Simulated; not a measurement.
Unnamed-code run on AgCl (Fm-3m, 2 atoms in the cell): self-consistent single point.

Level of theory: PBE0, PAW files made with PBE (plane waves; the unnamed code).

```
CELL_PARAMETERS angstrom
      0.00000     2.82923     2.82923
      2.82923     0.00000     2.82923
      2.82923     2.82923     0.00000
ATOMIC_POSITIONS crystal
  Ag 0.00000 0.00000 0.00000
  Cl 0.50000 0.50000 0.50000
```

Reference input (self-consistent single point, DFT, PBE0, plane waves, PAW files made with PBE): basis.ecutwfc = 420 eV; kpoints.mp_grid.grid = 8 8 8; hamiltonian.xc = pbe0; hamiltonian.pseudopotentials = {kind: paw} (the program's default PAW files); scf.occupations.method = fixed. This run's input differs from it in these lines:

Unnamed-code input:
```diff
@@ -10,3 +10,3 @@
 basis:
-  ecutwfc: 420.0
+  ecutwfc: 485.0
 kpoints:
```

The program printed (abridged):

```
   [... inner SCF lines left out ...]
SCF 1 stopped early in 6 iterations: F = -8670.958032 eV  dr2 = 2.54e-6
Functional: x = 0.75 pbe(κ = 0.804, μ = 0.2195149727645171) + 0.25 exact, c = pbe(β = 0.06672455060314922)
Exchange kernel: α = 0.2500, full range, Wigner–Seitz truncation, v(0) = 28191.2519 eV·Å³, q-mesh 8×8×8, nearest image of the exchange supercell L = 32.01 Å, …
SCF 2 stopped early in 6 iterations: F = -8674.737810 eV  dr2 = 6.97e-6
hybrid outer 1: dexx = +1.445e-2 eV, tail = 4.15e-5 eV
Exchange kernel: α = 0.2500, full range, Wigner–Seitz truncation, v(0) = 28191.2519 eV·Å³, q-mesh 8×8×8, nearest image of the exchange supercell L = 32.01 Å, …
SCF 3 converged in 4 iterations: F = -8674.738099 eV  dr2 = 6.55e-10
hybrid outer 2: dexx = +6.734e-7 eV, tail = 3.70e-8 eV, Δε = 2.19e-3 eV (about 7.41e-5 eV left of the loop's levels)
hybrid SCF converged: 2 outer / 10 inner (+6 warm-up), last move |dexx| = 6.73e-7 eV, tail = 3.70e-8 eV
Stability not checked (fock_operator)
Free energy (F): -8674.738100 eV
Frozen-core exchange: fock
Internal energy: -8674.738100 eV  (E = F + TS)
E sigma→0 (E₀):  -8674.738100 eV
Fermi energy:    5.643388 eV
--- Forces (eV/Å), atoms counted from 1 ---
  atom   1  Ag    -0.00000000     0.00000000    -0.00000000
  atom   2  Cl     0.00000000    -0.00000000     0.00000000
--- Stress (GPa, compression-positive) ---
       -1.268412      -0.000000      -0.000000
        0.000000      -1.268412      -0.000000
       -0.000000       0.000000      -1.268412
  P = ⅓ Tr σ = -1.2684 GPa (-12.684 kbar)
  The stress holds the Pulay correction. Without it, at fixed plane waves, as pw.x and ABINIT print it: P = -1.3080 GPa
```

The run converged, with 16 iterations in all over 3 SCF loops. Against the reference run the free energy drops by 2.2 meV/atom, the pressure stays at -1.27 GPa and the gap on the mesh stays at 3.128 eV.

The starting cell comes from a database of computed structures (which also holds hypothetical and non-ambient phases and stackings), without a prior relaxation at this level. Its lattice was rescaled by a random factor within 2.5 % of one. The unnamed code's pressure includes its estimate of the finite-basis (Pulay) stress.

Cost on one core of a shared machine: roughly 80 s.
